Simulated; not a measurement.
**Hf: response to strain**

Take Hf in the hcp (Mg type) structure (space group P6_3/mmc, No. 194; a = 3.1983 Å, c = 5.0488 Å; relaxed with 0.1 eV smearing) as the base.

Strains are applied to the cell and any free atomic positions relax.

Method: r2SCAN, PAW, 500 eV (no spin-orbit coupling).

Candidates:
(a) isotropic strain −2.50 %
(b) isotropic strain −3.00 %
(c) isotropic strain −0.50 %

Notes on the quantities. energy relative to the base: free energy F.

Task: Estimate the energy of each relative to the base, in meV/atom, and list them from the highest down.

Result: (b) isotropic strain −3.00 % (+67 meV/atom), (a) isotropic strain −2.50 % (+46 meV/atom), (c) isotropic strain −0.50 % (+1.7 meV/atom)

Whether these cells are dynamically stable was not tested. All final runs are without spin polarisation.
